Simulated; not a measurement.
**FeS$_{2}$ (space group Pa-3, No. 205; non-magnetic)**

Space group Pa-3 (No. 205); a = b = c = 5.4029 Å, α = β = γ = 90.00°

| atom | site | symmetry | x | y | z |
|---|---|---|---|---|---|
| Fe | 4a | .-3. | 0.0000 | 0.0000 | 0.0000 |
| S | 8c | .3. | 0.3850 | 0.3850 | 0.3850 |

Method: r2SCAN (plane waves to 500 eV, PAW, without spin-orbit coupling). Γ-centred 5×5×5 mesh, Fermi–Dirac width 0.05 eV.

```yaml
volume_per_atom: 13.14 Å³
density: 5.05 g/cm³
band_gap: "0.92 eV (uncertain: the edges found on the path are not clean extrema)"
total_energy: -2099.682 eV/atom (σ→0; compares only within this code and set-up)
```

Whether these cells are dynamically stable was not tested. Seeded moments were not kept for the base. All final runs are without spin polarisation.

The program is a quantum-chemistry and plane-wave code.
